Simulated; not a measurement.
Cell of (GaAs)4/(InP)5 zinc blende (111) superlattice on GaAs, with its geometry taken from a PBE run:

```xyz
18
Lattice="4.0631 0.0000 0.0000 -2.0315 3.5187 0.0000 0.0000 0.0000 30.8795" Properties=species:S:1:pos:R:3 pbc="T T T"
Ga     0.0000     0.0000    -0.0911
As     0.0000     0.0000     2.4005
Ga     0.0000     2.3458     3.2278
As     0.0000     2.3458     5.7168
Ga     2.0315     1.1729     6.5457
As     2.0315     1.1729     9.0362
Ga     0.0000     0.0000     9.8638
As     0.0000     0.0000    12.3393
In     0.0000     2.3458    13.4200
P      0.0000     2.3458    15.9795
In     2.0315     1.1729    16.9298
P      2.0315     1.1729    19.4959
In     0.0000     0.0000    20.4448
P      0.0000     0.0000    23.0110
In     0.0000     2.3458    23.9589
P      0.0000     2.3458    26.5255
In     2.0315     1.1729    27.4747
P      2.0315     1.1729    30.0555
```

Method: r2SCAN (plane waves to 500 eV, PAW). Spin–orbit coupling is left out. Its k-point mesh 9×9×1, Fermi–Dirac width 0.01 eV.

Give the plane-averaged electrostatic potential energy of an electron along the normal (the smooth PAW potential), about its mean over the cell.


| z (Å) | V (eV) |
|---|---|
| 0.000 | -1.90 |
| 0.386 | 0.84 |
| 0.643 | 2.99 |
| 1.029 | 5.33 |
| 1.415 | 4.91 |
| 1.673 | 2.98 |
| 2.059 | 1.45 |
| 2.445 | 0.07 |
| 2.702 | -2.15 |
| 3.088 | -3.17 |
| 3.474 | -0.57 |
| 3.860 | 2.18 |
| 4.117 | 4.31 |
| 4.503 | 5.53 |
| 4.889 | 3.81 |
| 5.147 | 2.01 |
| 5.533 | 1.27 |
| 5.919 | -1.27 |
| 6.176 | -3.12 |
| 6.562 | -2.20 |
| 6.948 | 0.46 |
| 7.205 | 2.43 |
| 7.591 | 5.16 |
| 7.977 | 5.27 |
| 8.235 | 3.60 |
| 8.621 | 1.58 |
| 9.007 | 0.63 |
| 9.393 | -2.52 |
| 9.650 | -3.33 |
| 10.036 | -1.02 |
| 10.422 | 1.65 |
| 10.679 | 3.85 |
| 11.065 | 5.67 |
| 11.451 | 4.62 |
| 11.708 | 2.80 |
| 12.094 | 2.13 |
| 12.480 | 0.58 |
| 12.738 | -2.61 |
| 13.124 | -5.15 |
| 13.510 | -4.06 |
| 13.767 | -2.61 |
| 14.153 | 1.47 |
| 14.539 | 4.86 |
| 14.796 | 5.49 |
| 15.182 | 4.17 |
| 15.568 | -0.85 |
| 15.954 | -5.15 |
| 16.212 | -6.76 |
| 16.598 | -6.24 |
| 16.984 | -4.56 |
| 17.241 | -3.08 |
| 17.627 | 0.94 |
| 18.013 | 4.62 |
| 18.270 | 5.43 |
| 18.656 | 4.48 |
| 19.042 | -0.23 |
| 19.300 | -3.61 |
| 19.686 | -6.61 |
| 20.072 | -6.46 |
| 20.329 | -5.24 |
| 20.715 | -3.38 |
| 21.101 | 0.44 |
| 21.358 | 3.37 |
| 21.744 | 5.37 |
| 22.130 | 4.73 |
| 22.516 | 0.37 |
| 22.774 | -3.16 |
| 23.160 | -6.40 |
| 23.546 | -6.65 |
| 23.803 | -5.42 |
| 24.189 | -3.65 |
| 24.575 | -0.04 |
| 24.832 | 2.97 |
| 25.218 | 5.29 |
| 25.604 | 4.95 |
| 25.862 | 2.75 |
| 26.248 | -2.67 |
| 26.634 | -6.15 |
| 26.891 | -7.03 |
| 27.277 | -5.61 |
| 27.663 | -3.91 |
| 28.049 | -0.56 |
| 28.306 | 2.47 |
| 28.692 | 5.08 |
| 29.078 | 4.97 |
| 29.336 | 3.09 |
| 29.722 | -2.51 |
| 30.108 | -6.68 |
| 30.365 | -6.68 |
| 30.751 | -3.06 |
